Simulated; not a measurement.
Sn under a change: biaxial strain −2.50 %, plane normal [111], relaxed out of plane

Base system: Sn in the diamond structure (space group Fd-3m, No. 227; a = 6.656 Å; relaxed with 0.1 eV smearing). Axes: x, y, z lie along the cube axes.

Now apply this change: compressive biaxial strain of 2.50 % in the plane normal to [111], as in epitaxy on a mismatched substrate; the out-of-plane cell vector and the atoms relax.

Computed with DFT with PBE, PAW potentials and a 420 eV plane-wave cutoff, no SOC. Settings: 15×15×15 k-points, 0.1 eV Fermi–Dirac smearing.

- Volume per atom: 35.53 Å³ (base 36.86 Å³)
- Space group: R-3m (No. 166) (base Fd-3m (No. 227))
- Shortest interatomic distance: 2.841 Å (base 2.882 Å)
- Energy relative to the base (free energy F): +12 meV/atom
- Pressure (mean of the normal stresses, compression positive): 1.4 GPa (base 0.0 GPa)
- Band gap: zero (base zero)
- Out-of-plane strain: +1.41 %
- Ratio −ε⊥/ε∥: 0.56
- Mean in-plane stress (compression positive): +2.1 GPa

Final structure (turned so that z lies along the plane normal):

```
CELL_PARAMETERS angstrom
      4.58896     0.00000     0.00000
      2.29448     3.97415     0.00000
      2.29448    -1.32472     3.89697
ATOMIC_POSITIONS crystal
  Sn 0.99569 0.00216 0.00647
  Sn 0.50431 0.24784 0.74353
```

Stability against distortions was not tested.
